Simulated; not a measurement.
Consider Li vacancy in Li2Se (Fm-3m), charge state -1. The step: one Li atom jumps into the vacancy from a nearby Li site; the atom moves 2.64 Å along (0.00, 0.00, -0.44) of the unit cell; the moving atom starts with neighbours 4 Li at 3.01, Li at 3.18; 2 Se at 2.55, 2 Se at 2.70 Å and ends with 3 Li at 3.01, Li at 3.01, Li at 3.18; 2 Se at 2.55, 2 Se at 2.70 Å. DFT values are from the program (plane-wave PAW, 420 eV unless said) in a cell of 96 host sites, spin-restricted, static, with no finite-size correction. The charge state is imposed; whether it is stable for some Fermi level was not computed. Forms of the defect that were not tried may lie lower. For the PBE band: the program found a first-order saddle point.

```json
[
 {"Level": "CHGNet universal potential (has no charge state), its own band", "Forward barrier (eV)": "0.28", "Cost of the band or of the saddle's single point": "-"},
 {"Level": "PBE, the Γ point alone, band relaxed", "Forward barrier (eV)": "0.30", "Cost of the band or of the saddle's single point": "roughly 30 core-minutes"},
 {"Level": "PBE, a 2×2×2 k-point mesh shifted by half a step, same geometries", "Forward barrier (eV)": "0.30", "Cost of the band or of the saddle's single point": "about 8 core-minutes (a rough figure)"},
 {"Level": "r2SCAN at 500 eV, the Γ point alone, same geometries", "Forward barrier (eV)": "(withheld)", "Cost of the band or of the saddle's single point": "around 2.4 core-minutes (rough)"}
]
```

Problem. What belongs in the gaps?

Solution. 
- r2SCAN at 500 eV, the Γ point alone, same geometries, Forward barrier (eV): 0.31

The program is an electronic-structure code.
